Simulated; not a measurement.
The parent structure is BaSnO$_{3}$ in the cubic perovskite structure (space group Pm-3m, No. 221; a = 4.1219 Å). Axes: x, y, z lie along the cube axes.

One thing is altered: biaxial strain +2.45 %, plane normal [001], relaxed out of plane (Cartesian); in-plane vectors clamped, the third vector and the atoms free.

Levels (PAW): PBEsol (420 eV, scalar-relativistic without spin-orbit coupling); r2SCAN (500 eV, no SOC); HSE06 (420 eV, no spin-orbit coupling).

One geometry, relaxed with PBEsol, under each level:

| level | band gap | lowest conduction level above the VBM at special points | pressure |
|---|---|---|---|
| PBEsol | 0.43 eV | Γ 0.43 eV; X 4.39 eV; Z 4.70 eV; A 4.94 eV | -4.55 GPa |
| r2SCAN | ? | ? | ? |
| HSE06 | 2.13 eV | Γ 2.13 eV; X 6.28 eV; Z 6.62 eV | – |

Give the withheld r2SCAN results.


- r2SCAN, band gap: 1.20 eV
- r2SCAN, lowest conduction level above the VBM at special points: Γ 1.20 eV; X 5.13 eV; Z 5.45 eV; A 5.76 eV
- r2SCAN, pressure: -3.87 GPa

Single points use the geometry relaxed with PBEsol. Their cutoffs differ, which shifts pressures a little. HSE06 gaps are upper bounds (no full band path). No phonon test of stability was made. Labels are those of the standard path for the cell's own space group.
